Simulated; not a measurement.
Consider HfO₂ in the fluorite structure (space group Fm-3m, No. 225).

```
CELL_PARAMETERS angstrom
      0.00000     2.52945     2.52945
      2.52945     0.00000     2.52945
      2.52945     2.52945     0.00000
ATOMIC_POSITIONS crystal
  Hf 0.00000 0.00000 0.00000
  O  0.25000 0.25000 0.25000
  O  0.75000 0.75000 0.75000
```

The other end (x = 1) is ZrO2 in the fluorite structure (space group Fm-3m, No. 225): 10.98 Å³/atom, gap 3.89 eV; this end may not be an ambient phase.

Method: Kohn–Sham DFT with the r2SCAN functional, run with PAW and 500 eV plane waves, no SOC, earlier PAW set.

Zr replaces a fraction x of Hf; each row is one arrangement (x, atoms in the cell, starting space group or random), fully relaxed.

One change was made to it. Results:

```tsv
quantity	base	after
gap character (in this cell's own zone, which can be folded)	–	indirect, L₂ → Γ
mean first-shell distances	–	Hf–O 2.191 Å (end compound 2.191 Å), Zr–O 2.201 Å (end compound 2.204 Å)
deviation of the volume from the linear (Vegard-type) interpolation	–	0.0 %
band gap	4.30 eV	4.11 eV
```

**Question.** Which change produced these results?
A) x(Zr) = 0.25, 12 atoms, C2/m
B) x(Zr) = 0.333, 9 atoms, P-3m1
C) x(Zr) = 0.5, 12 atoms, I4_1/amd
D) x(Zr) = 0.75, 12 atoms, Pmmm

**Answer.** A, x(Zr) = 0.25, 12 atoms, C2/m. For comparison, the band gap in the other runs: x(Zr) = 0.75, 12 atoms, Pmmm gives 3.88 eV; x(Zr) = 0.333, 9 atoms, P-3m1 gives 4.05 eV; x(Zr) = 0.5, 12 atoms, I4_1/amd gives 4.02 eV.

These are small ordered cells, not random alloys; other orderings at the same x differ. Spin-orbit coupling, missing from the scalar runs, can matter with Hf. No phonon test of stability was made. This is not the structure that HfO2 has at room temperature and ambient pressure. This is not the structure that ZrO2 has at room temperature and ambient pressure. Labels are those of the standard path for the cell's own space group.
